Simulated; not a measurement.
Consider GaAs in the zinc blende structure (space group F-43m, No. 216; a = 5.659 Å).

Levels (PAW, earlier PAW set): PBEsol (420 eV, no SOC); r2SCAN (500 eV, without spin-orbit coupling).

Its gap is 0.42 eV with PBEsol and 1.00 eV with r2SCAN.

One thing is altered: Al takes the place of Ga on all its sites; the structure is relaxed again.

With PBEsol the gap becomes 1.34 eV.

If the r2SCAN correction stayed the same, what would the r2SCAN gap be, and what does the r2SCAN run give?

A rigid correction of +0.58 eV gives 1.92 eV. The r2SCAN run gives 1.81 eV, so the correction itself changes by -0.11 eV.

Single points use the geometry relaxed with PBEsol. No phonon test of stability was made.
